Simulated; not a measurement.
The reference is Al₂CdS₄ (space group I-4, No. 82; a = 5.521 Å, c = 10.154 Å). Axes: x, y, z lie along a, b, c of the conventional cell.

Calculations: PBEsol, PAW, 420 eV (scalar-relativistic without spin-orbit coupling).

Strains are applied to the cell and any free atomic positions relax.

One change was made to it. Results:

| quantity | base | after |
|---|---|---|
| electron mass | 0.36 mₑ along c, 0.23 mₑ across (at Γ) | 0.34 mₑ along z, 0.23 mₑ across (at Γ) |
| band gap | 2.82 eV | 2.81 eV |
| energy relative to the base (free energy F) | 0 meV/atom | +0.2 meV/atom |
| gap character | indirect, k = (0.222, -0.222, 1/3) in the run's primitive reciprocal basis → Γ | indirect, X → Γ |

Question: What was done to the base?
A. uniaxial strain ε_zz = +2.25 %
B. uniaxial strain ε_zz = +0.75 %
C. uniaxial strain ε_zz = +3.00 %

Answer: B, uniaxial strain ε_zz = +0.75 %. For comparison, the band gap in the other runs: uniaxial strain ε_zz = +3.00 % gives 2.73 eV; uniaxial strain ε_zz = +2.25 % gives 2.76 eV.

Effective masses come from finite differences of ±0.01 Å⁻¹. Stability against distortions was not tested.
